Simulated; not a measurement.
The parent structure is PtS$_{2}$ in the CdI2 type structure (space group P-3m1, No. 164; relaxed with 0.1 eV smearing). At this level the layers collapse onto each other: c is far shorter than in real, semiconducting PtS$_{2}$, and the cell is metallic. Its stiffness is that of this collapsed state, not of the van der Waals layered crystal.

```yaml
crystal:
  lattice:
    - [3.55953, 0.00000, 0.00000]
    - [-1.77976, 3.08264, 0.00000]
    - [0.00000, 0.00000, 4.38247]
  atoms:
    - { symbol: Pt, position: [0.00000, 0.00000, 0.00000] }
    - { symbol: S, position: [0.33333, 0.66667, 0.27136] }
    - { symbol: S, position: [0.66667, 0.33333, 0.72864] }
```

Cartesian axes are those of the cell as printed.

Calculations: PBEsol-D3(BJ) (PAW; 420 eV plane waves; without spin-orbit coupling).

Now apply this change: the cell is compressed by 1.00 % along x with no lateral relaxation; the atoms relax in the strained cell.

### Question
Predict the stress tensor and what it implies for the stiffness.

### Answer
Stress of the strained cell less that of the base (GPa, compression positive):
```
    2.7     0.0     0.0
    0.0     0.8    -0.4
    0.0    -0.4     0.5
```

Then −Δσ_ii/ε with ε = -0.0100 gives relaxed-ion elastic constants: C11 ≈ 272 GPa, C12 ≈ 78 GPa and C13 ≈ 51 GPa.

Whether these cells are dynamically stable was not tested. The final runs are not spin-polarised.
